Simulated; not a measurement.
## Generalised stacking-fault line: InP (zinc blende), {110} plane, cut in the gap of 2.11 Å between InP and InP layers, slip along 1/2<110>

These are PBE (plane waves to 420 eV, PAW) values and carry that method's errors.

One fault in a tilted periodic cell of 8 layers (16.857 Å high, held); atoms relax along the normal alone, which with the held height raises the peaks somewhat. Slip vector 4.214 Å long. k-points: Γ-centred 5×6×2 mesh; occupations: Fermi-Dirac, 0.050 eV; spin polarisation not allowed. Spin-orbit coupling is left out.

```json
[
 {"fraction of slip": "0.000", "γ (mJ/m²)": "0"},
 {"fraction of slip": "0.083", "γ (mJ/m²)": "44"},
 {"fraction of slip": "0.167", "γ (mJ/m²)": "179"},
 {"fraction of slip": "0.250", "γ (mJ/m²)": "402"},
 {"fraction of slip": "0.333", "γ (mJ/m²)": "697"},
 {"fraction of slip": "0.417", "γ (mJ/m²)": "988"},
 {"fraction of slip": "0.500", "γ (mJ/m²)": "1122"},
 {"fraction of slip": "0.583", "γ (mJ/m²)": "988"},
 {"fraction of slip": "0.667", "γ (mJ/m²)": "696"},
 {"fraction of slip": "0.750", "γ (mJ/m²)": "401"},
 {"fraction of slip": "0.833", "γ (mJ/m²)": "177"},
 {"fraction of slip": "0.917", "γ (mJ/m²)": "43"}
]
```

highest fault energy on the line: 1120 mJ/m² at 0.50 of the slip
inner minima (faults that can rest on this line): none on the points computed
steepest rise (ideal shear stress of rigid slip, from neighbouring points): 8.4 GPa
pressure of the held cell at the peak: -0.47 GPa
